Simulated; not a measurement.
The parent structure is Ag in the fcc (Cu type) structure (space group Fm-3m, No. 225; relaxed with 0.1 eV smearing).

```
CELL_PARAMETERS angstrom
      0.00000     2.00044     2.00044
      2.00044     0.00000     2.00044
      2.00044     2.00044     0.00000
ATOMIC_POSITIONS crystal
  Ag 0.00000 0.00000 0.00000
```

Cartesian axes are those of the cell as printed.

All numbers come from LDA (PAW; 420 eV plane waves; spin-orbit coupling left out).

For the base:

- Shortest interatomic distance = 2.829 Å
- Pressure = 0.0 GPa

It is then changed as follows: biaxial strain −1.67 %, plane normal [111], relaxed out of plane (Cartesian); in-plane vectors clamped, the third vector and the atoms free.

Q: How does this affect the ratio −ε⊥/ε∥?

A: The ratio −ε⊥/ε∥ comes out as 0.89.

Q: Predict the new energy relative to the base.

A: The energy increases by 7.1 meV/atom.

Q: Estimate the effect on the shortest interatomic distance.

A: The shortest interatomic distance drops by 0.047 Å to 2.782 Å.

Q: Estimate the effect on the pressure.

A: The pressure (mean of the normal stresses, compression positive) goes from zero to 3.0 GPa.

Whether these cells are dynamically stable was not tested.
